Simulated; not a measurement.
# A computed series for MgSe: response to strain

Start from MgSe in the rock salt structure (space group Fm-3m, No. 225; a = 5.508 Å). Axes: x, y, z lie along the cube axes.

Strains are applied to the cell and any free atomic positions relax; under biaxial strain the out-of-plane vector relaxes too.

All numbers come from an electronic-structure code, PBE, PAW, cutoff 420 eV, scalar-relativistic without spin-orbit coupling, earlier PAW set.

| biaxial strain, plane normal [001], relaxed out of plane (%) | band gap (eV) |
|---|---|
| 0 | 1.77 |
| 1.48 | 1.64 |
| 2.61 | ? |
| 4.98 | 1.41 |

Question: Fit E_g = E₀ + Dε (ε in %) to the rows shown and predict the withheld row.

Answer: Least squares on the printed values gives E₀ = 1.76 eV, D = -71.1 meV per % of strain (largest residual 0.01 eV); this predicts 1.57 eV, and the run gives 1.55 eV, 0.02 lower.

Stability against distortions was not tested.
